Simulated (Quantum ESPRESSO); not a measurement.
Quantum ESPRESSO run on Mg2Ge (Fm-3m, 3 atoms in the cell): self-consistent single point

Computed with PBE, PseudoDojo standard norm-conserving (PBE) pseudopotentials (plane waves; Quantum ESPRESSO).

The input file:

```fortran
&CONTROL
  calculation = 'scf'
  prefix = 'run'
  outdir = './tmp/'
  pseudo_dir = './'
  tprnfor = .true.
  tstress = .true.
/
&SYSTEM
  ibrav = 0
  nat = 3
  ntyp = 2
  ecutwfc = 85
  occupations = 'smearing'
  smearing = 'methfessel-paxton'
  degauss = 0.0073499
/
&ELECTRONS
  conv_thr = 1.0e-11
  mixing_beta = 0.5
/
ATOMIC_SPECIES
Mg    24.3050  Mg.upf
Ge    72.6300  Ge.upf
CELL_PARAMETERS {angstrom}
   0.0000000000     3.1913000000     3.1913000000
   3.1913000000     0.0000000000     3.1913000000
   3.1913000000     3.1913000000     0.0000000000
ATOMIC_POSITIONS {bohr}
Mg    9.0460244723    9.0460244723    9.0460244723
Mg    3.0153414908    3.0153414908    3.0153414908
Ge    0.0000000000    0.0000000000    0.0000000000
K_POINTS {automatic}
9 9 9  0 0 0
```

The program printed (abridged):

```
     Message from routine setup:
     using ibrav=0 with symmetry is DISCOURAGED, use correct ibrav instead
     G-vector sticks info
     --------------------
     sticks:   dense  smooth     PW     G-vecs:    dense   smooth      PW
     Sum        1711    1711    499                46367    46367    7119

     bravais-lattice index     =            0
     lattice parameter (alat)  =       8.5287  a.u.
     unit-cell volume          =     438.6615 (a.u.)^3
     number of atoms/cell      =            3
     number of atomic types    =            2
     number of electrons       =        34.00
     number of Kohn-Sham states=           21
     kinetic-energy cutoff     =      85.0000  Ry
     charge density cutoff     =     340.0000  Ry
     scf convergence threshold =      1.0E-11
     mixing beta               =       0.5000
     number of iterations used =            8  plain     mixing
     Exchange-correlation= PBE
                           (   1   4   3   4   0   0   0)

     crystal axes: (cart. coord. in units of alat)
               a(1) = (   0.000000   0.707107   0.707107 )
               a(2) = (   0.707107   0.000000   0.707107 )
               a(3) = (   0.707107   0.707107   0.000000 )

     reciprocal axes: (cart. coord. in units 2 pi/alat)
               b(1) = ( -0.707107  0.707107  0.707107 )
               b(2) = (  0.707107 -0.707107  0.707107 )
               b(3) = (  0.707107  0.707107 -0.707107 )

     ./Mg.upf
     Pseudo is Norm-conserving, Zval = 10.0
     Using radial grid of 1510 points,  4 beta functions with:

     ./Ge.upf
     Pseudo is Norm-conserving + core correction, Zval = 14.0
     Using radial grid of 1560 points,  6 beta functions with:

     atomic species   valence    mass     pseudopotential
     Mg               10.00    24.30500     Mg( 1.00)
     Ge               14.00    72.63000     Ge( 1.00)

     48 Sym. Ops., with inversion, found

   Cartesian axes

     site n.     atom                  positions (alat units)
         1        Mg     tau(   1) = (   1.0606602   1.0606602   1.0606602  )
         2        Mg     tau(   2) = (   0.3535534   0.3535534   0.3535534  )
         3        Ge     tau(   3) = (   0.0000000   0.0000000   0.0000000  )

     number of k points=    35  Methfessel-Paxton smearing, width (Ry)=  0.0073
                       cart. coord. in units 2pi/alat
        k(    1) = (   0.0000000   0.0000000   0.0000000), wk =   0.0027435
        k(    2) = (   0.0785674   0.0785674  -0.0785674), wk =   0.0219479
        k(    3) = (   0.1571348   0.1571348  -0.1571348), wk =   0.0219479
   [... 32 lines left out ...]

     Dense  grid:    46367 G-vectors     FFT dimensions: (  54,  54,  54)

     Initial potential from superposition of free atoms

     starting charge      33.9976, renormalised to      34.0000

     Self-consistent Calculation

     iteration #  1     ecut=    85.00 Ry     beta= 0.50
     Davidson diagonalization with overlap
     ethr =  1.00E-02,  avg # of iterations =  4.4

     Threshold (ethr) on eigenvalues was too large:
     Diagonalizing with lowered threshold

     Davidson diagonalization with overlap
     ethr =  3.55E-04,  avg # of iterations =  2.0

     total energy              =    -416.26944418 Ry
     estimated scf accuracy    <       0.11669612 Ry

     iteration #  2     ecut=    85.00 Ry     beta= 0.50
     Davidson diagonalization with overlap
     ethr =  3.43E-04,  avg # of iterations =  2.0

     total energy              =    -416.28725982 Ry
     estimated scf accuracy    <       0.00600772 Ry

     iteration #  3     ecut=    85.00 Ry     beta= 0.50
     Davidson diagonalization with overlap
     ethr =  1.77E-05,  avg # of iterations =  4.1

     WARNING: integrated charge=    34.00005887, expected=    34.00000000

     total energy              =    -416.28759843 Ry
     estimated scf accuracy    <       0.00107199 Ry

   [... 6 blocks of this kind left out ...]

     iteration # 10     ecut=    85.00 Ry     beta= 0.50
     Davidson diagonalization with overlap
     ethr =  5.01E-13,  avg # of iterations =  2.0

     total energy              =    -416.28769861 Ry
     estimated scf accuracy    <          4.8E-11 Ry

     iteration # 11     ecut=    85.00 Ry     beta= 0.50
     Davidson diagonalization with overlap
     ethr =  1.41E-13,  avg # of iterations =  2.2

     End of self-consistent calculation

          k = 0.0000 0.0000 0.0000 (  5817 PWs)   bands (ev):

   -68.9166 -68.9137 -35.6943 -35.6943 -35.6943 -35.6806 -35.6806 -35.6806
   -16.5004 -16.5004 -16.5004 -16.4806 -16.4806  -2.5363   7.2211   7.2211
     7.2211   8.2527  10.0322  10.0322  10.0322

          k = 0.0786 0.0786-0.0786 (  5841 PWs)   bands (ev):

   -68.9165 -68.9138 -35.6939 -35.6939 -35.6939 -35.6811 -35.6810 -35.6810
   -16.5004 -16.5003 -16.5003 -16.4806 -16.4806  -2.4333   6.0632   7.0922
     7.0922   8.8396  10.2622  10.2622  10.3826

   [... 33 blocks of this kind left out ...]

     the Fermi energy is     7.3335 ev

!    total energy              =    -416.28769861 Ry
     estimated scf accuracy    <          3.3E-13 Ry
     smearing contrib. (-TS)   =       0.00001784 Ry
     internal energy E=F+TS    =    -416.28771644 Ry

     The total energy is F=E-TS. E is the sum of the following terms:
     one-electron contribution =    -278.50125938 Ry
     hartree contribution      =     143.46178171 Ry
     xc contribution           =     -75.41449579 Ry
     ewald contribution        =    -205.83374297 Ry

     convergence has been achieved in  11 iterations

     Forces acting on atoms (cartesian axes, Ry/au):

     atom    1 type  1   force =     0.00000000   -0.00000000    0.00000000
   [... zero for the other atoms too ...]

     Total force =     0.000000     Total SCF correction =     0.000000

          total   stress  (Ry/bohr**3)                   (kbar)     P=       10.12
   0.00006878  -0.00000000  -0.00000000           10.12       -0.00       -0.00
  -0.00000000   0.00006878  -0.00000000           -0.00       10.12       -0.00
  -0.00000000  -0.00000000   0.00006878           -0.00       -0.00       10.12

   JOB DONE.
```

The run converged in 11 iterations.

The starting cell comes from a database of computed structures (which also holds hypothetical and non-ambient phases and stackings), without a prior relaxation at this level. Its lattice was rescaled by a random factor within 2.5 % of one.

Cost on one core of a shared machine: roughly 2 min.
